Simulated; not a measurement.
Input and band report of a polarisation-reversal run (LDA). Another polymorph of this substance is known too; which is more stable was not tested here. The cell is clamped and the switching is periodic in it; domain walls, strain relief and fields are absent. Other reversal paths can lie lower, and the path does not show that the crystal can be switched.

Input:
```yaml
crystal:
  lattice:
    - [3.151808506, 0.0, 0.0]
    - [-1.575904253, 2.7295462341, 0.0]
    - [0.0, 0.0, 5.138179753]
  atoms:
    - { symbol: Ga, position: [0.6666666667, 0.3333333333, 0.0008104901] }
    - { symbol: Ga, position: [0.3333333333, 0.6666666667, 0.5008104901] }
    - { symbol: N, position: [0.6666666667, 0.3333333333, 0.6243895099] }
    - { symbol: N, position: [0.3333333333, 0.6666666667, 0.1243895099] }
kpoints:
  mp_grid: { grid: [9, 9, 5] }
hamiltonian:
  xc: lda
  pseudopotentials: { kind: paw }
scf:
  occupations: { method: fixed }
neb:
  images: 7
  f_tol: 0.02
  max_iterations: 150
  final_atoms:
    - { symbol: Ga, position: [0.666666666667, 0.333333333333, 0.124389509907] }
    - { symbol: Ga, position: [0.333333333333, 0.666666666667, 0.624389509907] }
    - { symbol: N, position: [0.666666666667, 0.333333333333, 0.500810490093] }
    - { symbol: N, position: [0.333333333333, 0.666666666667, 0.000810490093079] }
checkpoint:
  write: run
```

```
--- NEB band (9 images, 2 band iterations, 232 SCF iterations) ---
  forward barrier  = 1.181204 eV
  backward barrier = 1.181204 eV
  climbing image's point = a first-order saddle point (lowest curvatures found: -11.36 and 1.91 eV/Å²)
  energies are F+E_penalty+E_count in eV, relative to image 0
  image     s (Å)  Δ vs image 0  max|band force component| (eV/Å)
      0    0.0000      0.000000                                 —
      1    0.1587      0.232649                          5.197e-8
      2    0.3175      0.671417                          2.902e-8
      3    0.4762      1.040350                          2.892e-8
  *   4    0.6350      1.181204                          3.710e-7
      5    0.7937      1.040350                          4.203e-8
      6    0.9525      0.671417                          2.832e-8
      7    1.1112      0.232649                          4.797e-8
      8    1.2699      0.000000                                 —
```

Cost: roughly 9 core-minutes.

The PAW data sets were generated under PBE and serve the other functionals too.

The program is a first-principles code.
